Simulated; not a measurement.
The reference is HgS in the zinc blende structure (space group F-43m, No. 216).

```
CELL_PARAMETERS angstrom
      0.00000     2.99579     2.99579
      2.99579     0.00000     2.99579
      2.99579     2.99579     0.00000
ATOMIC_POSITIONS crystal
  Hg 0.00000 0.00000 0.00000
  S  0.25000 0.25000 0.25000
```

Cartesian axes are those of the cell as printed.

The values are results of PBE, no spin-orbit coupling, not measurements.

Base values:

The shortest interatomic distance is 2.594 Å, the band gap is zero and the pressure is 0.0 GPa.

Modification: uniaxial strain ε_zz = −2.50 %, all other strain components held at zero, atoms relaxed at fixed cell.

**Question.** Predict the new energy relative to the base.

**Answer.** The energy goes up by 3.3 meV/atom.

**Question.** Estimate the effect on the shortest interatomic distance.

**Answer.** The shortest interatomic distance shrinks by 0.021 Å, from 2.594 Å to 2.573 Å.

**Question.** What happens to the band gap?

**Answer.** The band gap is still zero.

**Question.** What happens to the pressure?

**Answer.** The pressure (mean of the normal stresses, compression positive) goes from zero to 1.3 GPa.

With Hg present, leaving out spin-orbit coupling can change the band edges. Stability against distortions was not tested. All final runs are without spin polarisation. Gaps under 0.05 eV, about the width of the smearing, are given as zero. The zero or small gap of HgS can change with the level of theory.
